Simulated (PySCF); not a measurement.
PySCF 2.14.0, B3LYP/def2-svp: C[C@@]1(O)COC=N[SiH2]1, 17 atoms. The geometry is a generated start, not checked to be a minimum at this level.

| Quantity | Result |
|---|---|
| task | energy and gradient |
| method | b3lyp |
| basis | def2-svp |
| mol.max_memory | 7000 MB |
| mf.init_guess | minao (default) |
| mf.DIIS | CDIIS (default) |
| mf.diis_space | 8 (default) |
| mf.conv_tol | 1e-09 (default) |
| mf.grids.level | 3 (default) |
| basis functions (reference run) | 161 |
| grid points (reference run) | 205992 |

```xyz
17

C     -1.1283     1.0664    -0.6364
C     -0.6889    -0.2364     0.0563
O     -1.8890    -1.0082     0.2980
C      0.2092    -1.0687    -0.8770
O      1.4287    -0.4025    -1.2503
C      2.2189     0.1656    -0.3085
N      1.9686     0.4273     0.9252
Si     0.4158     0.0919     1.5971
H     -1.7858     1.6526     0.0172
H     -1.7109     0.8444    -1.5383
H     -0.2845     1.7032    -0.9225
H     -2.4936    -0.4669     0.8370
H      0.4613    -2.0487    -0.4488
H     -0.3309    -1.2912    -1.8059
H      3.1903     0.4263    -0.7591
H     -0.0878     1.2597     2.3614
H      0.5069    -1.1147     2.4544
```

The reference run uses exact four-centre integrals. Each setting ran once; only counts and results are compared.

Settings tried, all else as in the reference:
- density fitting, auxbasis = autoaux
- density fitting of J alone, exact K
- density fitting, auxbasis = def2-universal-jfit
- density fitting

Question: Which of these stay within 1.0 meV/atom in energy, 10 meV/Å in forces (largest component) of the reference run?

Answer: Within it: density fitting; density fitting, auxbasis = autoaux; density fitting of J alone, exact K. Outside: density fitting, auxbasis = def2-universal-jfit.

| setting | energy against the reference | difference in forces (largest component) |
|---|---|---|
| density fitting | −0.14 meV/atom | 1.1 meV/Å |
| density fitting, auxbasis = autoaux | −0.074 meV/atom | 2.7 meV/Å |
| density fitting of J alone, exact K | −0.28 meV/atom | 1.2 meV/Å |
| density fitting, auxbasis = def2-universal-jfit | +530 meV/atom | 630 meV/Å |

Total energies are compared; such shifts often cancel in part in energy differences. def2-universal-jfit is made for Coulomb alone and misses functions that exchange needs. Also tried and not ranked: density fitting, auxbasis = def2-universal-jkfit (same energy as a listed run); COSX exchange (sgx_fit, pjs) with fitted J, mf.with_df.grids_level_i = 1, mf.with_df.grids_level_f = 1 (gradient came out as NaN); COSX exchange (sgx_fit, pjs) with fitted J, mf.with_df.grids_level_i = 1, mf.with_df.grids_level_f = 2 (default) (gradient came out as NaN); COSX exchange (sgx_fit, pjs) with fitted J, mf.with_df.grids_level_i = 1, mf.with_df.grids_level_f = 3 (gradient came out as NaN); COSX exchange (sgx_fit, pjs) with fitted J, mf.with_df.grids_level_i = 1, mf.with_df.grids_level_f = 4 (gradient came out as NaN). The tolerance is a choice made for this comparison.
